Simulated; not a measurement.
Band structure of TaS2 (P-3m1, 3 atoms in the cell).

```
TaS2
1.0
    3.35444     0.00000     0.00000
   -1.67722     2.90503     0.00000
    0.00000     0.00000     6.11617
Ta S
1 2
Cartesian
  0.00000   0.00000   0.00000
  1.67722   0.96834   4.61330
  0.00000   1.93669   1.50287
```

Method of the run: PBE (plane waves, PAW).

Settings: kpoints.mp_grid.grid = 9 9 5; hamiltonian.xc = pbe; hamiltonian.pseudopotentials = {kind: paw} (the program's default PAW files); scf.occupations.method = fermi_dirac; scf.occupations.width = 0.136 eV; kpoints.band_path.npoints = 8.

The starting cell comes from a database of computed structures (which also holds hypothetical and non-ambient phases and stackings), without a prior relaxation at this level. Its lattice was rescaled by a random factor within 2.5 % of one. Spin-orbit coupling is off. Spin polarisation is off; with an odd number of electrons in the cell that forces a metal, and a magnetic state may lie lower.

Levels in eV from the Fermi level, bands 9 to 16:
| point | 9 | 10 | 11 | 12 | 13 | 14 | 15 | 16 |
|---|---|---|---|---|---|---|---|---|
| Γ | -4.00 | -1.57 | -0.73 | -0.73 | 0.12 | 0.12 | 0.18 | 4.02 |
| M | -4.40 | -3.94 | -3.29 | -2.11 | -0.86 | 2.52 | 3.08 | 4.41 |
| K | -5.35 | -3.72 | -3.72 | -3.24 | 1.33 | 2.02 | 2.02 | 4.14 |
| A | -3.99 | -3.43 | -0.82 | -0.82 | 0.10 | 0.10 | 1.07 | 4.29 |
| L | -4.34 | -4.03 | -2.36 | -1.92 | -1.23 | 2.51 | 3.07 | 4.45 |
| H | -5.39 | -3.66 | -3.54 | -3.54 | 1.38 | 1.46 | 1.46 | 4.95 |

Bands cross the Fermi level along this path, so the cell is metallic at this level. This is the undistorted 1T structure. On cooling, real 1T-TaS2 forms a charge-density wave with a larger cell, which three atoms can't hold, and becomes insulating at low temperature.

Keys are those of the program.
